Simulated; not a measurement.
```xyz
2
Lattice="0.0391 2.8284 2.8284 2.8284 0.0391 2.8284 2.8284 2.8284 0.0391" Properties=species:S:1:pos:R:3 pbc="T T T"
Ga     0.0056     0.0056     0.0056
As     1.4183     1.4183     1.4183
```

Level of theory: r2SCAN with spin-orbit coupling, rigid bands (plane waves, PAW). Condition of this run: biaxial stress in (111) of 2.4 GPa (compression positive) (the target of the relaxation). How the cell was made: cell and atoms relaxed with PBEsol, then loaded as said.

What conductivity effective mass do dilute holes have at 300 K, as the mean of the three principal masses?

0.45 mₑ. This mean hides a strong anisotropy: under this stress the holes are much heavier along [111] than in the (111) plane.

Predict the electron conductivity mass (n e² τ/σ) at 300 K, again as the mean of the three principal masses.

0.068 mₑ. The electrons are slightly lighter along [111] than in the (111) plane.

And the band gap?

0.99 eV at this level; semilocal functionals usually fall short of the measured gap.

Rigid bands, one relaxation time for all states, no polarons. Geometry: cell and atoms relaxed with PBEsol.
